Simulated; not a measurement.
Levels about the gap of amorphous Al₂₈O₄₄Zr (73 atoms in a cell of 775 Å³, 3.32 g/cm³; zone centre alone, so wide bands show as single levels with stretches between that a denser mesh fills), at the geometry that PBE relaxed, where it gives 0.0 GPa on a denser mesh. The participation number counts the atoms over which a state spreads; weights are charges in smoothed Voronoi cells. The levels come from a single point, so bond lengths are those of that geometry. Method of the levels: PBE, scalar-relativistic without spin-orbit coupling. Sampling: the zone centre alone; Fermi-Dirac width 0.02 eV; no spin polarisation. At PBE the levels at the filled edge of the gap are localised (band-tail or defect states), and the nearest spread-out levels lie 4.1 eV apart at the zone centre.

A CHGNet melt-quench gave the starting glass, which DFT then relaxed. O atoms were pushed apart under 1.9 Å during the dynamics, to hinder bonds among them. The hot cell started wider than the set density and was brought back towards it in steps. It is the lowest in DFT energy of 2 quenches. It is a model cell: composition and starting density were chosen by hand, and all elements were melted together. No dispersion term was used. Its density started from a set value of 3.21 and ended at 3.32 g/cm³. The simulated quench (nominally 410 K/ps over its main leg) is rapid and tends to freeze in more defects than a deposited or slowly cooled glass has. One small periodic cell is one sample of the glass; other quenches scatter about these values. The volume was free in the relaxation, at fixed shape. Stress components on the final sampling reach 0.7 GPa.

```csv
"E - E(highest filled), eV",filling,participation number,largest on,weight O,weight Zr,weight Al
-0.52,filled,21.2,"O, 3 neighbours",0.95,0.00,0.05
-0.45,filled,12.2,"O, 3 neighbours",0.95,0.00,0.05
-0.40,filled,12.8,"O, 3 neighbours",0.94,0.00,0.06
-0.34,filled,12.9,"O, 4 neighbours",0.95,0.00,0.05
-0.24,filled,12.2,"O, 3 neighbours",0.95,0.00,0.05
-0.08,filled,7.4,"O, 3 neighbours",0.95,0.01,0.04
0.00,filled,8.7,"O, 3 neighbours",0.95,0.00,0.04
3.58,empty,58.9,"Al, 5 neighbours",0.57,0.02,0.41
4.28,empty,2.5,"Zr, 6 neighbours",0.31,0.63,0.07
4.50,empty,2.7,"Zr, 6 neighbours",0.33,0.60,0.07
4.93,empty,2.6,"Zr, 6 neighbours",0.33,0.61,0.06
5.54,empty,26.3,"Al, 5 neighbours",0.58,0.02,0.40
5.59,empty,33.0,"Zr, 6 neighbours",0.55,0.08,0.37
5.78,empty,23.8,"Zr, 6 neighbours",0.53,0.11,0.36
```

Most localised among these is the empty level at +4.28 eV, on a Zr atom, which has 6 neighbours (O 2.01 Å, O 2.06 Å, O 2.12 Å, O 2.20 Å, O 2.22 Å, O 2.48 Å).
